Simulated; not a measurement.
```xyz
10
Lattice="2.2337 0.0000 0.0000 -1.1169 1.9345 0.0000 0.0000 0.0000 18.1061" Properties=species:S:1:pos:R:3 pbc="T T T"
Be     0.0000     0.0000    -0.0204
Be     0.0000     1.2896     1.7708
Be     0.0000     2.5793     3.5944
Be     0.0000     0.0000     5.4188
Be     0.0000     1.2896     7.2424
Be     0.0000     2.5793     9.0661
Be     0.0000     0.0000    10.8904
Be     0.0000     1.2896    12.7141
Be     0.0000     2.5793    14.5052
Be     0.0000     1.2896    16.2955
```

These are PBE (plane waves to 420 eV, PAW) values and carry that method's errors. Spin–orbit coupling is left out. Its k-point mesh 27×27×5, Fermi–Dirac width 0.1 eV.

Problem. This stack holds a planar fault. Which, and at what energy?

Solution. 1 × extrinsic fault in 3C of Be (in a parent form that need not be the stable one), layers hccccccchc; about -780 mJ/m² each.
